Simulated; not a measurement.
Take AlP in the zinc blende structure (space group F-43m, No. 216; a = 5.479 Å) as the base.

Structures relaxed with plane-wave PAW DFT at the r2SCAN level (unnamed code 500 eV), no SOC.

Base:

Simulated powder pattern, Co Kα, λ = 1.79026 Å (kinematic, ideal powder, no thermal factors, no anomalous dispersion; the 10 strongest lines at most, above 2 %, up to 2θ = 90°):

| 2θ (°) | I/Imax (%) | hkl |
|---|---|---|
| 32.88 | 100 | (111) |
| 55.05 | 64 | (220) |
| 65.63 | 38 | (311) |
| 81.62 | 11 | (400) |

The change: a hydrostatic pressure of 7 GPa.

After the change:

Simulated powder pattern, Co Kα, λ = 1.79026 Å (kinematic, ideal powder, no thermal factors, no anomalous dispersion; the 10 strongest lines at most, above 2 %, up to 2θ = 90°):

```csv
2θ (°),d (Å),I/Imax (%),hkl
33.65,3.093,100,(111)
56.41,1.894,64,(220)
67.31,1.615,38,(311)
83.89,1.339,11,(400)
```

The indices refer to the base's conventional cell; one index is shown for lines that coincide.

Load acts through the strain it causes; cell and atoms are relaxed under it. Stability against distortions was not tested. Tetrahedral semiconductors of this kind turn to denser phases somewhere between about 1 and 50 GPa; those were not computed, so compressed cells here can lie past the real transition.
